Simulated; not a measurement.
Antifluorite Na2Te

The numbers are results of r²SCAN-D4 (PAW), not measurements.

Settings: plane-wave cutoff 500 eV, 10×10×10 k mesh, gaussian smearing 0.02 eV, scalar-relativistic PAW data made under PBE.

Cell: relaxed at this level.

```json
{
 "equilibrium_volume_per_atom": "31.84 Å³/atom",
 "lattice_constant_a": "7.256 Å",
 "band_gap": "2.69 eV (on the SCF k mesh)"
}
```

Spin–orbit coupling is not included; with these elements it can move the gap by several tenths of an eV or more.

Computed values are for the static lattice.

Computing time: about 50 core-seconds (a rough figure).

The program is an electronic-structure code.
